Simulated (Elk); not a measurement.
```
GaSb
1.0
    0.00000     3.06525     3.06525
    3.06525     0.00000     3.06525
    3.06525     3.06525     0.00000
Ga Sb
1 1
Direct
  0.00471   0.00471   0.00471
  0.25000   0.25000   0.25000
```

Method of the run: Elk with PBEsol, all-electron FP-LAPW, Elk's shipped species files, APW+lo basis with extra local orbitals.

The set-up and first iterations of an Elk log for GaSb (R3m, 2 atoms in the cell):

```
│ Elk code version 10.2.4 │

All units are atomic (Hartree, Bohr, etc.)

│ Ground-state run starting from atomic densities │

Lattice vectors :
   0.000000000       5.792483005       5.792483005
   5.792483005       0.000000000       5.792483005
   5.792483005       5.792483005       0.000000000

Unit cell volume      :    388.7087352
Brillouin zone volume :   0.6381390254

Muffin-tin inner radius fraction :   0.1000000000E-01

Nuclei treated as point charges

Species :    1 (Ga)
 parameters loaded from : Ga.in
 name : gallium
 nuclear charge    :   -31.00000000
 electronic charge :    31.00000000
 atomic mass :    127097.2538
 muffin-tin radius :    2.208000000
 number of radial points in muffin-tin :    497
 atomic positions (lattice), magnetic fields (Cartesian) :
   1 :   0.00000000  0.00000000  0.00000000    0.00000000  0.00000000  0.00000000

Species :    2 (Sb)
 parameters loaded from : Sb.in
 name : antimony
   [... lines left out ...]
 using average radius
Maximum |G+k| for APW functions       :    3.260869565
Maximum (1/2)|G+k|²                   :    5.316635161
Maximum |G| for potential and density :    14.00000000
 potential will be trimmed for |G| > 2 gkmax
Constant for pseudocharge density :    8
Radial integration step length :    4

G-vector grid sizes :     40    40    40
Number of G-vectors :    18053

Maximum angular momentum used for
 APW functions                      :    8
 outer part of muffin-tin           :    6
 inner part of muffin-tin           :    2

Total nuclear charge    :   -82.00000000
Total core charge       :    54.00000000
Total valence charge    :    28.00000000
Total excess charge     :    0.000000000
Total electronic charge :    82.00000000

Effective Wigner radius, rₛ :    1.042094922

Number of empty states         :    8
Total number of valence states :   22
Total number of core states    :   54

Conduction state local-orbitals added automatically
Total number of local-orbitals :  159

Exchange-correlation functional :     22     0     0
 PBEsol, Phys. Rev. Lett. 100, 136406 (2008)
 gradient requirement :    1
 generalised gradient approximation (GGA)

Smearing type :    3
 Fermi-Dirac
Smearing width :   0.7349860000E-03
Effective electronic temperature (K) :    232.0902224

Mixing type :    3
 Broyden mixing, J. Phys. A: Math. Gen. 17, L317 (1984)

Kohn-Sham potential initialised from atomic data
│ Self-consistent loop started │
│ Loop number : 1 │
 total energy                :     -8428.25736358
│ Loop number : 2 │
 total energy                :     -8428.25214757
RMS change in Kohn-Sham potential (target) :   0.1033913341     (  0.3700000000E-15)
Absolute change in total energy (target)   :   0.5216006979E-02 (  0.3700000000E-13)
│ Loop number : 3 │
 total energy                :     -8428.15568558
RMS change in Kohn-Sham potential (target) :   0.1016276091     (  0.3700000000E-15)
Absolute change in total energy (target)   :   0.9776599898E-01 (  0.3700000000E-13)
│ Loop number : 4 │
 total energy                :     -8425.65542191
RMS change in Kohn-Sham potential (target) :   0.4729943183E-01 (  0.3700000000E-15)
Absolute change in total energy (target)   :    2.524705163     (  0.3700000000E-13)
│ Loop number : 5 │
 total energy                :     -8424.18169177
RMS change in Kohn-Sham potential (target) :   0.1572479433E-01 (  0.3700000000E-15)
Absolute change in total energy (target)   :    2.104906435     (  0.3700000000E-13)
│ Loop number : 6 │
 total energy                :     -8423.68575224
RMS change in Kohn-Sham potential (target) :   0.3912885020E-02 (  0.3700000000E-15)
Absolute change in total energy (target)   :    1.022166141     (  0.3700000000E-13)
│ Loop number : 7 │
 total energy                :     -8423.54259937
RMS change in Kohn-Sham potential (target) :   0.4787316841E-03 (  0.3700000000E-15)
   [... lines left out ...]
```

**Question.** Will this run converge, and how will it end?

**Answer.** The run ended unconverged after 200 iterations. Its targets for the energy and potential lie below the rounding noise of double precision, so more iterations would not help. The total energy itself has settled: its last printed change is about 4e-8 Ha. The estimated band gaps at the end are not to be trusted, since the density of states at the Fermi level is not zero and the k-mesh is coarse. The log goes on:

```
Absolute change in total energy (target)   :   0.4071989679E-07 (  0.3700000000E-13)
│ Loop number : 134 │
 total energy                :     -8423.56410616
   [... lines left out ...]
RMS change in Kohn-Sham potential (target) :   0.2498631865E-08 (  0.3700000000E-15)
Absolute change in total energy (target)   :   0.6009395292E-07 (  0.3700000000E-13)
│ Loop number : 198 │
 total energy                :     -8423.56410604
RMS change in Kohn-Sham potential (target) :   0.2615121297E-08 (  0.3700000000E-15)
Absolute change in total energy (target)   :   0.8434835763E-07 (  0.3700000000E-13)
│ Loop number : 199 │
 total energy                :     -8423.56410610
RMS change in Kohn-Sham potential (target) :   0.2394459185E-08 (  0.3700000000E-15)
Absolute change in total energy (target)   :   0.3978857421E-07 (  0.3700000000E-13)
│ Loop number : 200 │
Reached self-consistent loops maximum

Energies :
 Fermi                       :     0.178737393533
 total energy                :     -8423.56410611

Density of states at Fermi energy :    50.45505031
 (states/Hartree/unit cell)

Estimated indirect band gap :   0.1421523371E-01
 from k-point      1 to k-point      2
Estimated direct band gap   :   0.4876771443E-01
 at k-point      2

Charges :
 core                        :    54.00000000
 valence                     :    28.00000000
 interstitial                :    4.209642226
 muffin-tins (core leakage)
  species :    1 (Ga)
   atom    1                 :    29.26003069     (  0.2079666051E-02)
  species :    2 (Sb)
   atom    1                 :    48.53032708     (  0.2380850006E-02)
 total in muffin-tins        :    77.79035777
 total calculated charge     :    81.99072365
 total charge                :    82.00000000
 error                       :   0.9276346936E-02

│ Self-consistent loop stopped │
```

The starting cell has typed, rounded lattice constants, without a prior relaxation at this level. Its lattice was rescaled by up to half a per cent. One atom was moved a little off its site on purpose. Spin-orbit coupling is off. Values depend on the basis (sphere radii, cutoffs, local orbitals), which need not be converged.

The run was DFT, PBEsol, all-electron FP-LAPW, Elk's shipped species files, APW+lo basis with extra local orbitals. Main settings of its input:

xctype: 22
rgkmax: 7.5
stype: 3
swidth: 0.000734986 Ha
ngridk: 3 3 3
gmaxvr: 14 1/bohr
nxlo: 2
lorbcnd: true
rmtscf: 0.92
lmaxi: 2
epspot: 3.7e-16 Ha
epsengy: 3.7e-14 Ha
